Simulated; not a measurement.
Start from CdS in the wurtzite structure (space group P6_3mc, No. 186; a = 4.196 Å, c = 6.830 Å).

Computed with plane-wave PAW DFT at the PBE level (unnamed code 420 eV), no SOC.

Before the change:

```
Item                                          Value
-----------------------------  --------------------
Width of the top valence band               1.55 eV
Valence-band top at Γ          0.00, 0.00, -0.04 eV
```

Perturbation: hydrostatic tension (pressure −2 GPa).

Q: How does this affect the width of the top valence band and valence-band top at Γ?

A: The width of the top valence band shrinks by 0.11 eV (1.55 eV → 1.44 eV); the valence-band top at Γ (three highest levels, from the VBM) becomes 0.00, 0.00, -0.03 eV (base: 0.00, 0.00, -0.04 eV).

The levels and masses belong to the bands next to the band gap. Load acts through the strain it causes; cell and atoms are relaxed under it. Whether these cells are dynamically stable was not tested.
